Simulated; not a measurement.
Migration barriers of interstitials in oxides: PBE bands (plane waves to 420 eV, PAW, climbing-image NEB) beside r2SCAN single points (500 eV) at the PBE geometries. Forward barriers of single hops from the lowest site run, static nuclei, no finite-size correction. The rows are a random draw from the bands that converged and passed our checks of state and shape. Saddle orders were checked for a part of the study's bands only and are not shown. Charge states are imposed. Spin-orbit coupling is left out. For Ti in rutile TiO2, the end of the hop lies 0.06 eV below its start on the band's own one-point mesh, so its barrier (0.17 eV forward, 0.24 eV backward in PBE) is uncertain by about that much.

| Defect | Route | Hop (Å), direction in the unit cell | End over start, densest mesh run (eV) | Cell and PBE mesh | r2SCAN k-points | PBE (eV) | r2SCAN (eV) |
|---|---|---|---|---|---|---|---|
| interstitial Cu in rutile TiO2, charge +1 | Cu moves farthest | 1.43 along (0.00, 0.00, 0.48) | 0.00 | 72 sites, one k-point at (0.250, 0.250, 0.250) | same mesh | 0.08 | 0.08 |
| interstitial Ti in rutile TiO2, charge +4 | Ti moves farthest | 1.07 along (0.00, 0.00, -0.36) | 0.00 (-0.06 on the band's mesh) | 72 sites, one k-point at (0.250, 0.250, 0.250) | same mesh | 0.17 | 0.22 |
| interstitial Lu in monoclinic HfO2, charge +3 | Lu moves farthest | 1.42 along (0.25, -0.08, 0.12) | 0.00 | 96 sites, Γ | same mesh | 0.57 | (withheld) |
| interstitial Y in monoclinic HfO2, charge +3 | Y moves farthest | 1.38 along (0.25, -0.07, 0.12) | 0.00 | 96 sites, Γ | same mesh | 0.57 | (withheld) |
| interstitial Zn in alpha quartz, charge +2 | Zn moves farthest | 1.83 along (0.03, 0.02, 0.33) | 0.00 | 72 sites, Γ | same mesh | 0.12 | 0.12 |
| interstitial La in monoclinic HfO2, charge +3 | La moves farthest | 1.22 along (0.22, -0.06, 0.11) | 0.00 | 96 sites, Γ | same mesh | 0.43 | 0.47 |
| interstitial N in alpha quartz, charge -1 | N moves farthest | 1.94 along (-0.15, 0.14, 0.27) | 0.09 | 72 sites, Γ | same mesh | 1.68 | 1.78 |
| interstitial Sc in monoclinic HfO2, charge +3 | Sc moves farthest | 1.45 along (-0.25, 0.09, -0.13) | 0.00 | 96 sites, Γ | same mesh | 0.33 | 0.39 |

**Question.** Some entries are withheld; supply them.

**Answer.** 
- interstitial Y in monoclinic HfO2, charge +3, r2SCAN (eV): 0.65
- interstitial Lu in monoclinic HfO2, charge +3, r2SCAN (eV): 0.66
